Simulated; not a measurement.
Start of a relaxation of (Zn,Cd)GeAs2 alloy cell CdZnAs4Ge2 (chalcopyrite start), prepared with a machine-learned potential:

```xyz
16
Lattice="5.9157 0.0000 0.0000 0.0000 5.9269 0.0000 0.0000 0.0000 11.4687" Properties=species:S:1:pos:R:3 pbc="T T T"
Cd     0.0000     0.0000    -0.0534
Zn     2.9579     2.9634     5.8097
Cd     0.0000     2.9634     2.9206
Zn     2.9579     0.0000     8.5262
Ge     0.0000     0.0000     5.7869
Ge     2.9579     2.9634    -0.0907
Ge     2.9579     0.0000     2.9579
Ge     0.0000     2.9634     8.5490
As     1.4654     1.4817     7.1680
As     4.2666     4.4452     1.4336
As     4.3793     1.5453     9.8833
As     1.5365     4.5087     4.4527
As     1.6491     1.4817     1.4336
As     4.4503     4.4452     7.1680
As     4.3793     1.4181     4.4527
As     1.5364     4.3816     9.8833
```

The numbers are results of PBE (plane waves to 420 eV, PAW), not measurements. Spin–orbit coupling is left out. Its k-point mesh 4×4×2, Fermi–Dirac width 0.01 eV.

Held fixed: nothing of the cell; free forces relaxed under 0.03 eV/Å.

**Question.** What does it relax into, and how much energy is released?

**Answer.** The energy falls by 0.065 eV, and the end has space group P222_1, which the start had and the run cannot lower.

```xyz
16
Lattice="5.9006 0.0000 0.0000 0.0000 5.8928 0.0000 0.0000 0.0000 11.4596" Properties=species:S:1:pos:R:3 pbc="T T T"
Cd     0.0000     0.0000    -0.0411
Zn     2.9503     2.9464     5.7837
Cd     0.0000     2.9464     2.9060
Zn     2.9503     0.0000     8.5408
Ge     0.0000     0.0000     5.7675
Ge     2.9503     2.9464    -0.0452
Ge     2.9503     0.0000     2.9101
Ge     0.0000     2.9464     8.5569
As     1.4437     1.4732     7.1622
As     4.2907     4.4196     1.4324
As     4.3729     1.5492     9.9295
As     1.5277     4.4956     4.3950
As     1.6099     1.4732     1.4324
As     4.4569     4.4196     7.1622
As     4.3729     1.3971     4.3950
As     1.5277     4.3435     9.9295
```
